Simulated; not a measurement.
A 46-atom cell of Ru vacancy + Ru vacancy in hcp Ru, charge 0, off equilibrium (a step of a relaxation). These are PBE, PAW (plane waves to 420 eV) values and carry that method's errors. 4×4×4 shifted k-points, no spin polarisation. The relaxation began from host sites. No random moves were made, so the site's symmetry is held.

```
46
Lattice="8.164 0.000 0.000 0.000 9.427 0.000 0.000 0.000 8.586" Properties=species:S:1:pos:R:3 pbc="T T T"
Ru     0.007     3.134     3.209
Ru     1.339     0.845     3.217
Ru     0.004     1.589     5.366
Ru     0.007     3.134     7.523
Ru     1.339     0.845     7.516
Ru     1.352     3.917     5.366
Ru     0.021     6.263     1.073
Ru     0.007     7.878     3.220
Ru     1.360     5.448     3.214
Ru     1.345     8.673     1.073
Ru     0.018     6.289     5.366
Ru     0.007     7.878     7.513
Ru     1.360     5.448     7.519
Ru     1.364     8.675     5.366
Ru     2.744     1.586     1.073
Ru     2.679     3.147     3.218
Ru     4.083     0.771     3.227
Ru     4.094     3.933     1.073
Ru     2.719     1.578     5.366
Ru     2.679     3.147     7.515
Ru     4.083     0.771     7.505
Ru     4.076     3.905     5.366
Ru     2.704     6.308     1.073
Ru     2.705     7.859     3.221
Ru     4.070     5.490     3.221
Ru     4.050     8.643     1.073
Ru     2.704     6.279     5.366
Ru     2.705     7.859     7.511
Ru     4.070     5.490     7.511
Ru     4.075     8.638     5.366
Ru     5.418     1.552     1.073
Ru     5.447     3.123     3.225
Ru     6.846     0.808     3.208
Ru     6.760     3.920     1.073
Ru     5.451     1.564     5.366
Ru     5.447     3.123     7.508
Ru     6.846     0.808     7.524
Ru     6.838     3.905     5.366
Ru     5.480     6.287     1.073
Ru     5.444     7.850     3.223
Ru     6.825     5.496     3.230
Ru     6.828     8.624     1.073
Ru     5.452     6.268     5.366
Ru     5.444     7.850     7.509
Ru     6.825     5.496     7.503
Ru     6.803     8.658     5.366
```

**Question.** Which atoms (counted from 1) feel the largest forces, and how much energy is released from this step to the end of the relaxation?

**Answer.** 
```tsv
atom	Fx	Fy	Fz	size (eV/Å)
Ru38	-0.21	0.14	0.00	0.25
Ru33	-0.16	-0.14	-0.08	0.23
Ru37	-0.16	-0.14	0.08	0.23
Ru25	0.12	0.17	0.04	0.21
Ru29	0.12	0.17	-0.04	0.21
Ru2	0.10	-0.18	-0.05	0.21
Ru5	0.10	-0.18	0.05	0.21
Ru13	0.04	0.17	0.09	0.20
Ru9	0.04	0.17	-0.09	0.20
```
From this step to the end, relaxation lowers the energy by 0.027 eV.
